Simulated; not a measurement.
## TiC: biaxial strain +4.98 %, plane normal [001], relaxed out of plane

Take TiC in the rock salt structure (space group Fm-3m, No. 225; a = 4.333 Å; relaxed with 0.1 eV smearing) as the base. Axes: x, y, z lie along the cube axes.

One thing is altered: biaxial strain +4.98 %, plane normal [001], relaxed out of plane (Cartesian); in-plane vectors clamped, the third vector and the atoms free.

Method: PBE (plane waves to 420 eV, PAW, no spin-orbit coupling), earlier PAW set. Settings: 23×23×23 k-points, 0.1 eV Fermi–Dirac smearing.

* **Volume per atom**: 10.97 Å³ (base 10.17 Å³)
* **Space group**: I4/mmm (No. 139) (base Fm-3m (No. 225))
* **Shortest interatomic distance**: 212.1 pm (base 216.6 pm)
* **Energy relative to the base (free energy F)**: +76 meV/atom
* **Pressure (mean of the normal stresses, compression positive)**: -14.3 GPa (base 0.0 GPa)
* **Band gap**: zero (base zero)
* **Out-of-plane strain**: -2.08 %
* **Ratio −ε⊥/ε∥**: 0.42
* **Mean in-plane stress (compression positive)**: -21.5 GPa

Cost of the whole job for the changed cell (relaxation, final SCF and bands): roughly 90 core-seconds.

Stability against distortions was not tested. All final runs are without spin polarisation.

The program is a quantum-chemistry and plane-wave code.
